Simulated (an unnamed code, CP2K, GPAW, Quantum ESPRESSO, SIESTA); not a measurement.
**One structure in several programs: Te (P1, 3 atoms in the cell)**

Self-consistent single point, at a second geometry (atoms moved at random). First geometry:

```yaml
crystal:
  lattice:
    - [4.57742, 0.00000, 0.00000]
    - [-2.28871, 3.96416, 0.00000]
    - [0.00000, 0.00000, 5.86938]
  atoms:
    - { symbol: Te, position: [0.25670, 0.00000, 0.33333] }
    - { symbol: Te, position: [0.00000, 0.25670, 0.66667] }
    - { symbol: Te, position: [0.74330, 0.74330, 0.00000] }
```

Second geometry:
```
CELL_PARAMETERS angstrom
      4.57742     0.00000     0.00000
     -2.28871     3.96416     0.00000
      0.00000     0.00000     5.86938
ATOMIC_POSITIONS crystal
  Te 0.26617 0.00302 0.33101
  Te 0.99599 0.26271 0.66551
  Te 0.73784 0.73427 0.00348
```

Shared settings, as the unnamed code writes them: kpoints.mp_grid.grid = 7 7 5; scf.occupations.method = gaussian; scf.occupations.width = 0.0147 Ry. Potentials and cutoffs stand in the table.

```json
[
 {"code": "SIESTA", "model": "GGA PBE, numerical atomic orbitals TZP, PseudoDojo PBE standard norm-conserving potentials (rewritten from UPF to PSML)", "ΔF from the first geometry (meV/atom)": "-25.7", "pressure (GPa)": "1.07", "largest force (eV/Å)": "0.672", "gap on the mesh (eV)": "0.559", "cutoff": "grid 300 Ry"},
 {"code": "unnamed code", "model": "PBE, default PAW files", "ΔF from the first geometry (meV/atom)": "-5.1", "pressure (GPa)": "0.27", "largest force (eV/Å)": "0.193", "gap on the mesh (eV)": "–", "cutoff": "30.9 Ry"},
 {"code": "CP2K", "model": "PBE, GPW, DZVP-MOLOPT-SR-GTH basis, GTH-PBE potentials (GTH_POTENTIALS)", "ΔF from the first geometry (meV/atom)": "-12.6", "pressure (GPa)": "1.23", "largest force (eV/Å)": "0.342", "gap on the mesh (eV)": "–", "cutoff": "grid 400 Ry"},
 {"code": "Quantum ESPRESSO", "model": "PBE, SSSP 1.1.2 efficiency (PBE) pseudopotentials", "ΔF from the first geometry (meV/atom)": "-8.5", "pressure (GPa)": "0.29", "largest force (eV/Å)": "0.251", "gap on the mesh (eV)": "0.550", "cutoff": "40 Ry"},
 {"code": "GPAW", "model": "PBE, GPAW PAW datasets PBE (gpaw-data 1.0.1)", "ΔF from the first geometry (meV/atom)": "-3.5", "pressure (GPa)": "-0.04", "largest force (eV/Å)": "0.181", "gap on the mesh (eV)": "0.560", "cutoff": "550 eV"}
]
```

Size of the force on each atom (eV/Å): Sizes of forces hide their directions.

```json
[
 {"code": "SIESTA", "Te1": "0.662", "Te2": "0.555", "Te3": "0.672"},
 {"code": "unnamed code", "Te1": "0.139", "Te2": "0.071", "Te3": "0.193"},
 {"code": "CP2K", "Te1": "0.310", "Te2": "0.234", "Te3": "0.342"},
 {"code": "Quantum ESPRESSO", "Te1": "0.209", "Te2": "0.131", "Te3": "0.251"},
 {"code": "GPAW", "Te1": "0.123", "Te2": "0.066", "Te3": "0.181"}
]
```

A dash marks a value that a program does not give, or that is left out as unsure.

No gap is tabulated for the unnamed code and CP2K: it is not read from that output, or partly filled or unconverged empty levels leave it unsure.

Gaps are read on the mesh.

On the unnamed code's run: spin-orbit coupling is off.

The spread over the programs that give each value: ΔF from the first geometry within 22.2 meV/atom; pressure within 1.27 GPa; largest force within 0.491 eV/Å; gap on the mesh within 0.010 eV.

SIESTA and CP2K use small atom-centred bases, whose incompleteness enters pressures, forces and empty levels differently from a plane-wave cutoff. The unnamed code's pressure is given at a fixed set of plane waves, as the other plane-wave codes print theirs. In the force vectors, SIESTA (by 0.569), CP2K (by 0.206) and Quantum ESPRESSO (by 0.094) lie more than 0.08 eV/Å from the median of the plane-wave programs.

The starting cell comes from a database of computed structures (which also holds hypothetical and non-ambient phases and stackings), without a prior relaxation at this level. Its lattice was rescaled by a random factor within 2.5 % of one. For this run, on top of that: atoms moved at random.

Left out of this page: ABINIT (with a known weakness of the program).

Keys are those of the unnamed code.
